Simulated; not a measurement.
GaSe (P-6m2, No. 187): band gap by level of theory

No measured value is used here.

```
level (code)         value (eV)  cell (Å³/atom)
----------------  -------------  --------------
LDA         (withheld)           23.35
PBEsol      (withheld)           24.83
r²SCAN   1.59 (direct)           25.68
HSE06    2.03 (direct)           24.83
PBE0     2.64 (direct)           24.83
r²SCAN0  2.94 (direct)           24.83
```

Task: What belongs in the gaps?

Result: 
- LDA, value (eV): 0.79 (direct)
- PBEsol, value (eV): 1.03 (direct)

Computed values are for a static lattice. Spin–orbit coupling is included only where a level's name says +SOC; with heavier elements it mostly lowers gaps and can invert bands.  HSE06, PBE0, r²SCAN0: the gap is read on the k mesh or supercell of the run alone and can be too large. Values are at the level's own relaxed cell; HSE06 at the PBEsol cell; PBE0 at the PBEsol cell; r²SCAN0 at the PBEsol cell. Cutoffs and k meshes differ between the levels. The program's density-functional and Hartree–Fock values are scalar-relativistic unless marked +SOC, with PAW data made under PBE.
